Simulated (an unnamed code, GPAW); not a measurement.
A GPAW input for a self-consistent single point of the (111) slab of WC (cut from a parent of space group no. 187; 8 atoms in the cell) (DFT PBE, plane waves, GPAW PAW datasets PBE (gpaw-data 1.0.1)):

```python
from ase import Atoms
from ase.units import GPa
from gpaw import GPAW, PW, FermiDirac

atoms = Atoms(['W', 'W', 'W', 'W', 'C', 'C', 'C', 'C'],
              cell=[[4.069272, 0.000000, 0.000000],
                    [0.935520, 3.960276, 0.000000],
                    [0.000000, 0.000000, 14.540200]],
              positions=[[2.082259, 1.647685, 5.648606],
                         [4.062365, 3.214536, 6.945795],
                         [1.037679, 0.821112, 8.242999],
                         [3.017779, 2.387959, 9.540203],
                         [4.116896, 2.184354, 4.999997],
                         [2.027730, 3.751205, 6.297201],
                         [3.072315, 1.357777, 7.594405],
                         [0.983144, 2.924628, 8.891594]],
              pbc=True)

calc = GPAW(mode=PW(900),
            xc='PBE',
            kpts=(5, 5, 1),
            occupations=FermiDirac(0.05),
            nbands=-16,
            convergence={'density': 1e-05, 'energy': 1e-05},
            symmetry={'symmorphic': False, 'tolerance': 0.0005},
            maxiter=120)

atoms.calc = calc

energy = atoms.get_potential_energy()
print('Energy (eV):', round(energy, 6))
forces = atoms.get_forces()
print('Forces (eV/Ang):')
print(forces.round(5))
stress = atoms.get_stress()
print('Stress (GPa, Voigt):', (stress / GPa).round(4))
```

Task: Give the unnamed-code input for the same structure, mesh, smearing and functional.

Result: One input that does it (others would too):

Unnamed-code input:
```yaml
# WC
crystal:
  lattice:
    - [4.069272, 0.000000, 0.000000]
    - [0.935520, 3.960276, 0.000000]
    - [0.000000, 0.000000, 14.540200]
  atoms:
    - { symbol: W, position_ang: [2.082259, 1.647685, 5.648606] }
    - { symbol: W, position_ang: [4.062365, 3.214536, 6.945795] }
    - { symbol: W, position_ang: [1.037679, 0.821112, 8.242999] }
    - { symbol: W, position_ang: [3.017779, 2.387959, 9.540203] }
    - { symbol: C, position_ang: [4.116896, 2.184354, 4.999997] }
    - { symbol: C, position_ang: [2.027730, 3.751205, 6.297201] }
    - { symbol: C, position_ang: [3.072315, 1.357777, 7.594405] }
    - { symbol: C, position_ang: [0.983144, 2.924628, 8.891594] }
kpoints:
  mp_grid: { grid: [5, 5, 1] }
hamiltonian:
  xc: pbe
  pseudopotentials: { paw: { folder: ./paw }, kind: paw }
scf:
  occupations: { method: fermi_dirac, width: 0.05 }
output:
  forces: true
  eigenvalues: true
  stress: true
```

Basis, cutoffs, solver keys and any potentials are the target program's own. This input uses DFT, PBE, plane waves, PAW files.

The starting cell comes from a database of computed structures (which also holds hypothetical and non-ambient phases and stackings), without a prior relaxation at this level. The slab is cut from that crystal, and its faces are unrelaxed. Its lattice was rescaled in the plane by a random factor within 2.5 % of one.
